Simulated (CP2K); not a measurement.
CP2K run on CaO (Fm-3m, 2 atoms in the cell): self-consistent single point.

Method: PBEsol, GPW, DZVP-MOLOPT-SR-GTH basis, GTH-PBE potentials (GTH_POTENTIALS) run with CP2K 2026.2.

```yaml
crystal:
  lattice:
    - [3.40118, 0.00000, 0.00000]
    - [1.70059, 2.94551, 0.00000]
    - [1.70059, 0.98184, 2.77705]
  atoms:
    - { symbol: Ca, position: [0.00000, 0.00000, 0.00000] }
    - { symbol: O, position: [0.50000, 0.50000, 0.50000] }
```

Reference input (self-consistent single point, DFT PBE, GPW, DZVP-MOLOPT-SR-GTH basis, GTH-PBE potentials (GTH_POTENTIALS)): CUTOFF = 500 Ry; REL_CUTOFF = 50 Ry; SMEAR/METHOD = FERMI_DIRAC; ELECTRONIC_TEMPERATURE = 580.23 K; KPOINTS/SCHEME = MONKHORST-PACK 12 12 12; GAMMA_CENTERED = T; XC_FUNCTIONAL = PBE; Ca/BASIS_SET = DZVP-MOLOPT-SR-GTH; Ca/POTENTIAL = GTH-PBE-q10; O/BASIS_SET = DZVP-MOLOPT-SR-GTH; O/POTENTIAL = GTH-PBE-q6; METHOD = GPW. This run's input differs from it in these lines:

```diff
@@ -44,3 +44,6 @@
     &XC
-      &XC_FUNCTIONAL PBE
+      &XC_FUNCTIONAL
+        &PBE
+          PARAMETRIZATION PBESOL
+        &END PBE
       &END XC_FUNCTIONAL
```

Log, with long lists cut:

```
 SCF WAVEFUNCTION OPTIMIZATION

  Step     Update method      Time    Convergence         Total energy    Change
     1 NoMix/Diag. 0.20E+00      -     1.86256060       -53.0610670229 -5.31E+01
     2 Broy./Diag. 0.20E+00      -     0.13498609       -51.2146840875  1.85E+00
     3 Broy./Diag. 0.20E+00      -     0.17927225       -52.1813438371 -9.67E-01
     4 Broy./Diag. 0.20E+00      -     0.05031425       -52.8011648916 -6.20E-01
     5 Broy./Diag. 0.20E+00      -     0.04474631       -52.5713370461  2.30E-01
     6 Broy./Diag. 0.20E+00      -     0.00234188       -52.7714513504 -2.00E-01
   [... 2 lines left out ...]
     9 Broy./Diag. 0.20E+00      -     0.00019773       -52.7709080312  2.93E-03
    10 Broy./Diag. 0.20E+00      -     0.00001080       -52.7708260080  8.20E-05
    11 Broy./Diag. 0.20E+00      -     0.00004523       -52.7709043653 -7.84E-05
    12 Broy./Diag. 0.20E+00      -     0.00000035       -52.7708365841  6.78E-05
  *** SCF run converged in    12 steps ***

  Overlap energy of the core charge distribution:               0.00000000000000
  Self energy of the core charge distribution:               -113.85820496973687
  Core Hamiltonian energy:                                     28.79207963005862
  Hartree energy:                                              40.92177047950469
  Exchange-correlation energy:                                 -8.62648172390609
  Electronic entropic energy:                                  -0.00000000000000
  Fermi energy:                                                 0.30177045354340

  Total energy:                                               -52.77083658407966
  Total energy (extrapolated to T->0):                        -52.77083658407966

                     Mulliken Population Analysis

   [... lines left out ...]

 STRESS| Analytical stress tensor [bar]
 STRESS|                        x                   y                   z
 STRESS|      x       -9.31031577569E+03   2.36271535692E+01   1.67069614300E+01
 STRESS|      y        2.36271535692E+01  -9.33715555477E+03   9.64381621711E+00
 STRESS|      z        1.67069614300E+01   9.64381621711E+00  -9.34428117068E+03
 STRESS| 1/3 Trace                                            -9.33058416705E+03
```

The run converged in 12 iterations. Against the reference run the pressure goes from 2.95 to -0.93 GPa and the gap on the mesh goes from 3.548 to 3.480 eV.

The starting cell has typed, rounded lattice constants, without a prior relaxation at this level. Values carry the incompleteness of an atom-centred basis. The potentials were made for another functional than the one used.

Cost on one core of a shared machine: roughly 2 min.
